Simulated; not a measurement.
Functionals compared on CO on the 1x1 (110) surface of rutile TiO2 (cut with top plane O), one in a 2x1 cell, started at the site 'over O at depth 1.2 Å', in the program (plane waves, PAW). The structure was relaxed with PBE; the other rows are single points on it, each with its references at the same level. Cutoff 420 eV (500 eV for r2SCAN). HSE06 used the coarser mesh 3x3x1.

Host crystal: rutile TiO2, with a band gap (PBE, scalar-relativistic without spin-orbit coupling).

Model: 50-atom slab, 12.7 Å thick at the start under the adsorbate, 4x3x1 mesh, Fermi-Dirac 0.01 eV, dipole correction, 24 atoms held, the rest relaxed; start symmetry kept, larger cells not searched; no spin, no spin-orbit, no U, no dispersion correction. At the end no host atom lies within bonding distance. This is a weakly held state away from the preferred site: CO binds more strongly with its carbon down on the fivefold-coordinated Ti, so the energies below are not those of CO's most stable adsorption on this surface. These notes are the PBE run's. Adsorption energies are against CO(g). A negative adsorption energy means that the adsorbate is more stable on the surface than in its reference.

| functional | adsorption energy (eV) |
|---|---|
| PBE | -0.05 |
| RPBE | -0.02 |
| r2SCAN | -0.08 |
| HSE06 | -0.05 |

The program is an electronic-structure code.
